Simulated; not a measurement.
The structure below was relaxed with PBE, no spin-orbit coupling, earlier PAW set.

Space group P6₃mc (No. 186); a = b = 3.722 Å, c = 8.964 Å, α = β = 90.00°, γ = 120.00°

| atom | site | symmetry | x | y | z |
|---|---|---|---|---|---|
| Mg | 2a | 3m. | 0.0000 | 0.0000 | 0.4501 |
| Mg | 2b | 3m. | 0.3333 | 0.6667 | 0.1813 |
| C | 2a | 3m. | 0.0000 | 0.0000 | 0.2064 |
| C | 2b | 3m. | 0.6667 | 0.3333 | 0.0366 |

Q: Write out a cell with all atoms.

A: 
```
MgC
1.0
    3.72201     0.00000     0.00000
   -1.86100     3.22335     0.00000
    0.00000     0.00000     8.96371
Mg C
4 4
Direct
  0.00000   0.00000   0.95011
  0.00000   0.00000   0.45011
  0.33333   0.66667   0.18126
  0.66667   0.33333   0.68126
  0.00000   0.00000   0.20639
  0.00000   0.00000   0.70639
  0.33333   0.66667   0.53661
  0.66667   0.33333   0.03661
```
This is the conventional cell.

No phonon test of stability was made. The final runs are not spin-polarised. The cell was made from SiC by this change: Si → Mg; the result is a hypothetical phase, not in the database extracts checked. MgC changed shape or symmetry markedly on relaxing and may have left the parent's structure type.
